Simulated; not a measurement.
Candidates (primitive cells; geometry: cell and atoms relaxed with PBE):
A. monolayer SnO (hypothetical puckered GeS-type layer), a = 3.3618 Å, b = 5.0267 Å, c = 18.4006 Å, α = 90.00°, β = 90.00°, γ = 90.00°
B. monolayer GeSe, a = 3.9735 Å, b = 4.2793 Å, c = 18.8306 Å, α = 90.00°, β = 90.00°, γ = 90.00°
C. monolayer MoS₂, a = 3.185 Å, b = 3.185 Å, c = 19.012 Å, α = 90.00°, β = 90.00°, γ = 120.00°
D. monolayer PtSe$_{2}$, a = b = 3.7480 Å, c = 18.9820 Å, α = β = 90.00°, γ = 120.00°
E. monolayer As, a = 3.6051 Å, b = 3.6051 Å, c = 17.2731 Å, α = 90.00°, β = 90.00°, γ = 120.00°

Question: Put the candidates in order of electron conductivity mass, lowest first, for HSE06, rigid bands.

Answer: B (0.178 mₑ), E (0.22 mₑ), D (0.31 mₑ), C (0.41 mₑ), A (0.66 mₑ)

Masses are for dilute carriers at 300 K, harmonic means over directions unless an axis is named. Spin-orbit coupling is left out.

The SnO layer is a hypothetical GeS-type one; real SnO has litharge-type layers, whose masses can differ. The missing spin-orbit coupling matters most for monolayer PtSe2.
